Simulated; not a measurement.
The structure below was relaxed with DFT with PBE, PAW potentials and a 420 eV plane-wave cutoff, no spin-orbit coupling, earlier PAW set, at pressure 9 GPa.

Space group P3m1 (No. 156); a = b = 4.087 Å, c = 4.090 Å, α = β = 90.00°, γ = 120.00°

```csv
atom,site,symmetry,x,y,z
Ca,1a,3m.,0.0000,0.0000,0.0185
Al,1c,3m.,0.6667,0.3333,0.4927
Si,1b,3m.,0.3333,0.6667,0.5486
H,1c,3m.,0.6667,0.3333,0.0469
```

Write out a cell with all atoms.


```xyz
4
Lattice="4.0868 0.0000 0.0000 -2.0434 3.5393 0.0000 0.0000 0.0000 4.0897" Properties=species:S:1:pos:R:3 pbc="T T T"
Ca     0.0000     0.0000     0.0756
Al     2.0434     1.1798     2.0150
Si     0.0000     2.3595     2.2437
H      2.0434     1.1798     0.1918
```
This is the conventional cell.

The mesh was chosen for an insulator and is coarse for the gapless case. Load acts through the strain it causes; cell and atoms are relaxed under it. Whether these cells are dynamically stable was not tested. No other phases were tried under pressure. The final runs are not spin-polarised. The cell was made from CaAlSiH (space group P3m1, No. 156; a cell from a computed database, its experimental status unchecked) by this change: pressure 9 GPa.
